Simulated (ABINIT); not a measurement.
## Several settings converged on NaBr (I4mm, 2 atoms in the cell)

```yaml
crystal:
  lattice:
    - [0.00000, 2.97008, 2.97008]
    - [2.97008, 0.00000, 2.97008]
    - [2.97008, 2.97008, 0.00000]
  atoms:
    - { symbol: Na, position: [0.00842, 0.00842, 0.99158] }
    - { symbol: Br, position: [0.50000, 0.50000, 0.50000] }
```

Base method: PBE, norm-conserving pseudopotentials (PseudoDojo nc-sr-05 PBE standard) (plane waves; ABINIT 10.0.3).

Base settings: pseudos = [Na.upf, Br.upf]; ecut = 44 Ha; occopt = 3; tsmear = 0.02 eV; ngkpt = 3 3 3; nshiftk = 1; shiftk = 0 0 0; potentials = PseudoDojo nc-sr-05 PBE standard; nband = 13; kptopt = 1.

The count of work is k-points × plane waves × bands × iterations; it is no time. Core times come from one kind of shared machine, to one figure; runs under 30 s give none.

**The cutoff for other potential files**

Level: DFT, PBE, plane waves, norm-conserving pseudopotentials (PseudoDojo nc-sr-05 PBE stringent).

In this ladder: nband = 18; potentials = PseudoDojo nc-sr-05 PBE stringent.

The second cell is the first with its lattice scaled by 0.98.

The mesh stays at the base's, so the ladder's end is converged at best in this setting alone.

Only quantities that move along the ladder and can be compared are tabulated; the gap is left out on so coarse a mesh.

| ecut | free energy less the last step's (meV/atom) | energy of the compressed cell less the first (meV/atom) | pressure (GPa) | largest difference of a force vector from the last step's (eV/Å) | count of work / last | core time / last (rough) |
|---|---|---|---|---|---|---|
| 20 Ha | 27545.67 | 57.20 | -708.62 | 0.009 | 0.100 | – |
| 24 Ha | 6796.62 | -231.49 | -262.01 | 0.003 | 0.13 | – |
| 31 Ha | 235.50 | 17.37 | -15.43 | 0.001 | 0.21 | – |
| 37 Ha | 5.73 | 21.28 | 0.85 | 0.002 | 0.27 | – |
| 44 Ha | 1.04 | 20.99 | 1.35 | 0.002 | 0.35 | – |
| 53 Ha | 0.65 | 20.99 | 1.35 | 0.001 | 0.47 | 0.6 |
| 66 Ha | 0.33 | 20.99 | 1.35 | 0.000 | 0.65 | 0.7 |
| 88 Ha | 0.00 | 20.99 | 1.35 | 0.000 | 1.0 | 1 |

Coarsest ecut that holds the pressure within 0.05 GPa of the last step, with all finer ones: 44 Ha, at 0.35 of the last step's count of work; the step before is off by 0.50 GPa.

Coarsest ecut that holds the free energy within 5 meV/atom of the last step, with all finer ones: 44 Ha, at 0.35 of the last step's count of work; the step before is off by 5.7 meV/atom.

Coarsest ecut that holds the energy of the compressed cell less the first within 0.2 meV/atom of the last step, with all finer ones: 44 Ha, at 0.35 of the last step's count of work; the step before is off by 0.29 meV/atom.

The energy difference between the two cells stays within 1 meV/atom of the last step's from 37 Ha on, the total only from 53 Ha on: much of the error is common to both cells and cancels.

At the lowest cutoff the pressure lies 710 GPa under the last step's, the usual sign of Pulay stress in an incomplete plane-wave basis.

**The setting fft**

The mesh stays at the base's, so the ladder's end is converged at best in this setting alone.

Only quantities that move along the ladder and can be compared are tabulated; the gap is left out on so coarse a mesh.

```tsv
boxcutmin	free energy less the last step's (meV/atom)	pressure (GPa)	largest difference of a force vector from the last step's (eV/Å)
1.2	-17.90	1.82	0.024
1.5	-0.16	1.37	0.002
1.8	0.02	1.35	0.001
2.5	0.00	1.35	0.000
```

Coarsest boxcutmin that holds the free energy within 1 meV/atom of the last step, with all finer ones: 1.5; the step before is off by 18 meV/atom.

Coarsest boxcutmin that holds the pressure within 0.05 GPa of the last step, with all finer ones: 1.5; the step before is off by 0.46 GPa.

Coarsest boxcutmin that holds the forces within 0.005 eV/Å of the last step, with all finer ones: 1.5; the step before is off by 0.024 eV/Å.

On the base run: the starting cell has typed, rounded lattice constants, without a prior relaxation at this level. Its lattice was rescaled by up to half a per cent. One atom was moved a little off its site on purpose.
